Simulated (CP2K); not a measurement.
Input and output of a self-consistent single point for TeMoWSeS2 (P3m1, 12 atoms in the cell) (CP2K).

Method: BLYP, GPW, DZVP-MOLOPT-SR-GTH basis, GTH-BLYP potentials (GTH_POTENTIALS) (CP2K).

```yaml
crystal:
  lattice:
    - [3.30614, 0.00000, 0.00000]
    - [-1.65307, 2.86320, 0.00000]
    - [0.00000, 0.00000, 38.08319]
  atoms:
    - { symbol: Te, position: [0.33333, 0.66667, 0.41915] }
    - { symbol: Te, position: [0.33333, 0.66667, 0.51962] }
    - { symbol: Mo, position: [0.00000, 0.00000, 0.46942] }
    - { symbol: Mo, position: [0.33333, 0.66667, 0.28169] }
    - { symbol: W, position: [0.00000, 0.00000, 0.09392] }
    - { symbol: W, position: [0.33333, 0.66667, 0.65793] }
    - { symbol: Se, position: [0.00000, 0.00000, 0.70225] }
    - { symbol: Se, position: [0.00000, 0.00000, 0.61355] }
    - { symbol: S, position: [0.00000, 0.00000, 0.32180] }
    - { symbol: S, position: [0.33333, 0.66667, 0.05364] }
    - { symbol: S, position: [0.33333, 0.66667, 0.13419] }
    - { symbol: S, position: [0.00000, 0.00000, 0.24158] }
```

Reference input (self-consistent single point, DFT PBEsol, GPW, DZVP-MOLOPT-SR-GTH basis, GTH-PBE potentials (GTH_POTENTIALS)): CUTOFF = 500 Ry; REL_CUTOFF = 50 Ry; SMEAR/METHOD = GAUSSIAN; SIGMA = 0.05 eV; KPOINTS/SCHEME = MONKHORST-PACK 5 5 1; XC_FUNCTIONAL = PBE:PBESOL; Te/BASIS_SET = DZVP-MOLOPT-SR-GTH-q6; Te/POTENTIAL = GTH-PBE-q6; Mo/BASIS_SET = DZVP-MOLOPT-SR-GTH-q14; Mo/POTENTIAL = GTH-PBE-q14; W/BASIS_SET = DZVP-MOLOPT-SR-GTH-q14; W/POTENTIAL = GTH-PBE-q14. This run's input differs from it in these lines:

```diff
@@ -42,6 +42,3 @@
     &XC
-      &XC_FUNCTIONAL
-        &PBE
-          PARAMETRIZATION PBESOL
-        &END PBE
+      &XC_FUNCTIONAL BLYP
       &END XC_FUNCTIONAL
@@ -87,3 +84,3 @@
       BASIS_SET DZVP-MOLOPT-SR-GTH-q6
-      POTENTIAL GTH-PBE-q6
+      POTENTIAL GTH-BLYP-q6
     &END KIND
@@ -91,3 +88,3 @@
       BASIS_SET DZVP-MOLOPT-SR-GTH-q14
-      POTENTIAL GTH-PBE-q14
+      POTENTIAL GTH-BLYP-q14
     &END KIND
@@ -95,3 +92,3 @@
       BASIS_SET DZVP-MOLOPT-SR-GTH-q14
-      POTENTIAL GTH-PBE-q14
+      POTENTIAL GTH-BLYP-q14
     &END KIND
@@ -99,3 +96,3 @@
       BASIS_SET DZVP-MOLOPT-SR-GTH-q6
-      POTENTIAL GTH-PBE-q6
+      POTENTIAL GTH-BLYP-q6
     &END KIND
@@ -103,3 +100,3 @@
       BASIS_SET DZVP-MOLOPT-SR-GTH-q6
-      POTENTIAL GTH-PBE-q6
+      POTENTIAL GTH-BLYP-q6
     &END KIND
```

Output (repeated stretches shortened):

```
 SCF WAVEFUNCTION OPTIMIZATION

  Step     Update method      Time    Convergence         Total energy    Change
     1 NoMix/Diag. 0.20E+00      -     2.11301004      -349.2273856335 -3.49E+02
     2 Broy./Diag. 0.20E+00      -     0.20226653      -351.1973229324 -1.97E+00
     3 Broy./Diag. 0.20E+00      -     0.09307407      -348.5324046746  2.66E+00
     4 Broy./Diag. 0.20E+00      -     0.03313010      -347.5930902786  9.39E-01
     5 Broy./Diag. 0.20E+00      -     0.01768860      -347.6819010224 -8.88E-02
     6 Broy./Diag. 0.20E+00      -     0.00812543      -347.5951081474  8.68E-02
   [... 23 lines left out ...]
    30 Broy./Diag. 0.20E+00      -     0.00000210      -347.6785013465 -2.41E-06
    31 Broy./Diag. 0.20E+00      -     0.00000119      -347.6785030831 -1.74E-06
    32 Broy./Diag. 0.20E+00      -     0.00000143      -347.6785030639  1.91E-08
    33 Broy./Diag. 0.20E+00      -     0.00000082      -347.6785026910  3.73E-07
  *** SCF run converged in    33 steps ***

  Overlap energy of the core charge distribution:               0.00000001089155
  Self energy of the core charge distribution:               -633.81194283409479
  Core Hamiltonian energy:                                    141.65632737616320
  Hartree energy:                                             191.95136357833240
  Exchange-correlation energy:                                -47.47419378003681
  Smearing free energy correction:                             -0.00005704341851
  Fermi energy:                                                 0.18342452764354

  Total energy:                                              -347.67850269104457
  Total energy (extrapolated to sigma->0):                   -347.67847416933529

                     Mulliken Population Analysis

   [... lines left out ...]

 STRESS| Analytical stress tensor [bar]
 STRESS|                        x                   y                   z
 STRESS|      x        5.37016375006E+04  -2.15377779968E-01   1.40060061144E-04
 STRESS|      y       -2.15377779968E-01   5.37015119571E+04   1.93460092272E-02
 STRESS|      z        1.40060061144E-04   1.93460092272E-02   3.79089758508E+04
 STRESS| 1/3 Trace                                             4.84373751028E+04
```

The run converged in 33 iterations. Against the reference run the pressure goes from -1.83 to 4.84 GPa, the largest force goes from 0.313 to 0.614 eV/Å and the gap on the mesh goes from 0.160 to 0.147 eV.

The starting cell comes from a database of computed structures (which also holds hypothetical and non-ambient phases and stackings), without a prior relaxation at this level. Spin-orbit coupling is off. Spin polarisation is off. Values carry the incompleteness of an atom-centred basis. The cell holds a slab of four layers with vacuum between its periodic images, so the pressure is averaged over the vacuum too, depends on its thickness and isn't that of a bulk crystal. The 5×5×1 mesh misses the K point, where band edges of such layers often lie, so the gaps are those of the mesh only and their small change may not hold on a denser one.

Cost on one core of a shared machine: roughly 3 min.
